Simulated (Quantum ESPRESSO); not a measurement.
# A self-consistent single point of LiH (Fm-3m, 2 atoms in the cell) with Quantum ESPRESSO

Level of theory: PBE, SSSP 1.1.2 efficiency (PBE) pseudopotentials (plane waves; Quantum ESPRESSO 7.5).

Input:

```fortran
&control
 calculation = 'scf'
 outdir = './tmp'
 pseudo_dir = './'
 verbosity = 'high'
 tprnfor = .true.
 tstress = .true.
/
&system
 ibrav = 0
 nat = 2
 ntyp = 2
 ecutwfc = 55
 ecutrho = 440
 occupations = 'fixed'
 nbnd = 6
/
&electrons
 conv_thr = 1.0d-9
 mixing_beta = 0.3
/
ATOMIC_SPECIES
Li     6.9400  li_pbe_v1.4.uspp.F.UPF
H      1.0080  H.pbe-rrkjus_psl.1.0.0.UPF
ATOMIC_POSITIONS angstrom
Li    0.0000000000    0.0000000000    0.0000000000
H     2.0512030000    2.0512030000    2.0512030000
K_POINTS automatic
9 9 9  0 0 0
CELL_PARAMETERS angstrom
   0.0000000000     2.0512030000     2.0512030000
   2.0512030000     0.0000000000     2.0512030000
   2.0512030000     2.0512030000     0.0000000000
```

Log, with long lists cut:

```
     Message from routine setup:
     using ibrav=0 with symmetry is DISCOURAGED, use correct ibrav instead
     G-vector sticks info
     --------------------
     sticks:   dense  smooth     PW     G-vecs:    dense   smooth      PW
     Sum         913     451    151                18149     6375    1243

     bravais-lattice index     =            0
     lattice parameter (alat)  =       5.4818  a.u.
     unit-cell volume          =     116.4803 (a.u.)^3
     number of atoms/cell      =            2
     number of atomic types    =            2
     number of electrons       =         4.00
     number of Kohn-Sham states=            6
     kinetic-energy cutoff     =      55.0000  Ry
     charge density cutoff     =     440.0000  Ry
     scf convergence threshold =      1.0E-09
     mixing beta               =       0.3000
     number of iterations used =            8  plain     mixing
     Exchange-correlation= PBE
                           (   1   4   3   4   0   0   0)

     crystal axes: (cart. coord. in units of alat)
               a(1) = (   0.000000   0.707107   0.707107 )
               a(2) = (   0.707107   0.000000   0.707107 )
               a(3) = (   0.707107   0.707107   0.000000 )

     reciprocal axes: (cart. coord. in units 2 pi/alat)
               b(1) = ( -0.707107  0.707107  0.707107 )
               b(2) = (  0.707107 -0.707107  0.707107 )
               b(3) = (  0.707107  0.707107 -0.707107 )

     ./li_pbe_v1.4.uspp.F.UPF
     Pseudo is Ultrasoft, Zval =  3.0
     Using radial grid of  751 points,  5 beta functions with:
     Q(r) pseudized with 10 coefficients,  rinner =    1.150   1.150   1.150

     ./H.pbe-rrkjus_psl.1.0.0.UPF
     Pseudo is Ultrasoft, Zval =  1.0
     Using radial grid of  929 points,  2 beta functions with:
     Q(r) pseudized with 0 coefficients

     atomic species   valence    mass     pseudopotential
     Li                3.00     6.94000     Li( 1.00)
     H                 1.00     1.00800     H ( 1.00)

     48 Sym. Ops., with inversion, found

   Cartesian axes

     site n.     atom                  positions (alat units)
         1        Li     tau(   1) = (   0.0000000   0.0000000   0.0000000  )
         2        H      tau(   2) = (   0.7071068   0.7071068   0.7071068  )

   Crystallographic axes

     site n.     atom                  positions (cryst. coord.)
         1        Li     tau(   1) = (  0.0000000  0.0000000  0.0000000  )
         2        H      tau(   2) = (  0.5000000  0.5000000  0.5000000  )

     number of k points=    35
                       cart. coord. in units 2pi/alat
        k(    1) = (   0.0000000   0.0000000   0.0000000), wk =   0.0027435
        k(    2) = (   0.0785674   0.0785674  -0.0785674), wk =   0.0219479
        k(    3) = (   0.1571348   0.1571348  -0.1571348), wk =   0.0219479
   [... 32 lines left out ...]

     Dense  grid:    18149 G-vectors     FFT dimensions: (  40,  40,  40)

     Smooth grid:     6375 G-vectors     FFT dimensions: (  25,  25,  25)

     Initial potential from superposition of free atoms

     starting charge       3.5492, renormalised to       4.0000

     Self-consistent Calculation

     iteration #  1     ecut=    55.00 Ry     beta= 0.30
     Davidson diagonalization with overlap

---- Real-time Memory Report at c_bands before calling an iterative solver
            62 MiB given to the printing process from OS
            18 MiB allocation reported by mallinfo(arena+hblkhd)
------------------
     ethr =  1.00E-02,  avg # of iterations =  3.8

     total energy              =     -15.73055904 Ry
     estimated scf accuracy    <       0.15176955 Ry

     iteration #  2     ecut=    55.00 Ry     beta= 0.30
     Davidson diagonalization with overlap

---- Real-time Memory Report at c_bands before calling an iterative solver
            68 MiB given to the printing process from OS
            32 MiB allocation reported by mallinfo(arena+hblkhd)
------------------
     ethr =  3.79E-03,  avg # of iterations =  1.0

     total energy              =     -15.69232966 Ry
     estimated scf accuracy    <       0.05674226 Ry

     iteration #  3     ecut=    55.00 Ry     beta= 0.30
     Davidson diagonalization with overlap

---- Real-time Memory Report at c_bands before calling an iterative solver
            69 MiB given to the printing process from OS
            33 MiB allocation reported by mallinfo(arena+hblkhd)
------------------
     ethr =  1.42E-03,  avg # of iterations =  1.1

     total energy              =     -15.69859895 Ry
     estimated scf accuracy    <       0.00138992 Ry

   [... 4 blocks of this kind left out ...]

     iteration #  8     ecut=    55.00 Ry     beta= 0.30
     Davidson diagonalization with overlap

---- Real-time Memory Report at c_bands before calling an iterative solver
            70 MiB given to the printing process from OS
            34 MiB allocation reported by mallinfo(arena+hblkhd)
------------------
     ethr =  1.37E-10,  avg # of iterations =  3.6

     total energy              =     -15.69922777 Ry
     estimated scf accuracy    <       0.00000002 Ry

     iteration #  9     ecut=    55.00 Ry     beta= 0.30
     Davidson diagonalization with overlap

---- Real-time Memory Report at c_bands before calling an iterative solver
            70 MiB given to the printing process from OS
            35 MiB allocation reported by mallinfo(arena+hblkhd)
------------------
     ethr =  1.37E-10,  avg # of iterations =  2.0

     End of self-consistent calculation

          k = 0.0000 0.0000 0.0000 (   821 PWs)   bands (ev):

   -44.0426  -4.8957  15.4924  17.4713  17.4713  17.4713

     occupation numbers
     1.0000   1.0000   0.0000   0.0000   0.0000   0.0000

          k = 0.0786 0.0786-0.0786 (   815 PWs)   bands (ev):

   -44.0385  -4.6829  13.9102  16.3077  17.0438  17.0438

     occupation numbers
     1.0000   1.0000   0.0000   0.0000   0.0000   0.0000

   [... 33 blocks of this kind left out ...]

     highest occupied, lowest unoccupied level (ev):     0.2223    3.5294

!    total energy              =     -15.69922778 Ry
     estimated scf accuracy    <          4.8E-11 Ry

     The total energy is the sum of the following terms:
     one-electron contribution =      -8.18183765 Ry
     hartree contribution      =       3.37935364 Ry
     xc contribution           =      -4.13924193 Ry
     ewald contribution        =      -6.75750184 Ry

     convergence has been achieved in   9 iterations

     Forces acting on atoms (cartesian axes, Ry/au):

     atom    1 type  1   force =     0.00000000    0.00000000    0.00000000
     atom    2 type  2   force =     0.00000000    0.00000000    0.00000000

     Total force =     0.000000     Total SCF correction =     0.000000

          total   stress  (Ry/bohr**3)                   (kbar)     P=      -22.87
  -0.00015543  -0.00000000  -0.00000000          -22.87       -0.00       -0.00
  -0.00000000  -0.00015543  -0.00000000           -0.00      -22.87       -0.00
  -0.00000000  -0.00000000  -0.00015543           -0.00       -0.00      -22.87

   JOB DONE.
```

The run converged in 9 iterations.

The starting cell comes from a database of computed structures (which also holds hypothetical and non-ambient phases and stackings), without a prior relaxation at this level. Its lattice was rescaled by a random factor within 2.5 % of one.
